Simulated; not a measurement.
Start from MgSe in the rock salt structure (space group Fm-3m, No. 225; a = 5.5084 Å).

Structures relaxed with DFT with PBE, PAW potentials and a 420 eV plane-wave cutoff, spin-orbit coupling left out.

Base:

Simulated powder pattern, Mo Kα, λ = 0.71073 Å (kinematic, ideal powder, no thermal factors, no anomalous dispersion; the 8 strongest lines at most, above 2 %, up to 2θ = 40°):

```json
[
 {"2θ (°)": "12.83", "I/Imax (%)": "50", "hkl": "(111)"},
 {"2θ (°)": "14.83", "I/Imax (%)": "100", "hkl": "(200)"},
 {"2θ (°)": "21.03", "I/Imax (%)": "78", "hkl": "(220)"},
 {"2θ (°)": "24.71", "I/Imax (%)": "26", "hkl": "(311)"},
 {"2θ (°)": "25.83", "I/Imax (%)": "28", "hkl": "(222)"},
 {"2θ (°)": "29.91", "I/Imax (%)": "14", "hkl": "(400)"},
 {"2θ (°)": "33.54", "I/Imax (%)": "37", "hkl": "(420)"},
 {"2θ (°)": "36.85", "I/Imax (%)": "27", "hkl": "(422)"}
]
```

Now apply this change: every Se is replaced by Mo; the structure is relaxed again.

After the change:

Simulated powder pattern, Mo Kα, λ = 0.71073 Å (kinematic, ideal powder, no thermal factors, no anomalous dispersion; the 8 strongest lines at most, above 2 %, up to 2θ = 40°):

```json
[
 {"2θ (°)": "13.34", "I/Imax (%)": "66", "hkl": "(111)"},
 {"2θ (°)": "15.41", "I/Imax (%)": "100", "hkl": "(200)"},
 {"2θ (°)": "21.86", "I/Imax (%)": "76", "hkl": "(220)"},
 {"2θ (°)": "25.69", "I/Imax (%)": "32", "hkl": "(311)"},
 {"2θ (°)": "26.86", "I/Imax (%)": "27", "hkl": "(222)"},
 {"2θ (°)": "33.98", "I/Imax (%)": "14", "hkl": "(331)"},
 {"2θ (°)": "34.89", "I/Imax (%)": "35", "hkl": "(420)"},
 {"2θ (°)": "38.35", "I/Imax (%)": "26", "hkl": "(422)"}
]
```

The indices refer to each structure's own conventional cell; one index is shown for lines that coincide.

Stability against distortions was not tested. As relaxed here, MgMo is a hypothetical phase, not in the database extracts checked. The final runs are not spin-polarised. MgMo has a high density of states at the Fermi level and may be magnetic at this level.
